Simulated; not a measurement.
Al on the 1x1 (100) surface of rock-salt ZrN (cut with top plane N + Zr), one in a 2x1 cell, energies for each (21.1 Å²). Energies are against an atom of fcc Al, without zero-point or thermal terms; each row is named by its start.

Host crystal: rock-salt ZrN, a metal or without a clear band gap (PBE).

Level of theory: PBE (plane waves to 420 eV, PAW).

Slab: 17 atoms, 7.0 Å thick at the start under the adsorbate (thin: gaps and levels are the slab's own); k 5x10x1, smearing 0.1 eV, dipole-corrected; 8 atoms held, the rest relaxed; each run with such symmetry as its start has; no spin, no spin-orbit, no U, no dispersion correction.

A negative adsorption energy means that the adsorbate is more stable on the surface than in its reference. Starts that drift may end in the same place. Heights count from the host atoms within 0.3 Å of the top one.

```csv
starting site,E_ads (eV),height (Å),nearest host atom (Å),bonded to,Δ work function (eV),lateral drift (Å)
top N,0.26,1.96,N 2.01,N + 4 Zr,2.00,0.0
top Zr,1.69,3.13,Zr 3.09,Zr,1.90,0.0
hollow N-N-Zr-Zr,1.44,2.62,Zr 3.07,2 Zr,1.62,0.0
bridge N-Zr (span 2.3 Å),0.26,1.96,N 2.01,N + 4 Zr,2.00,1.2
```
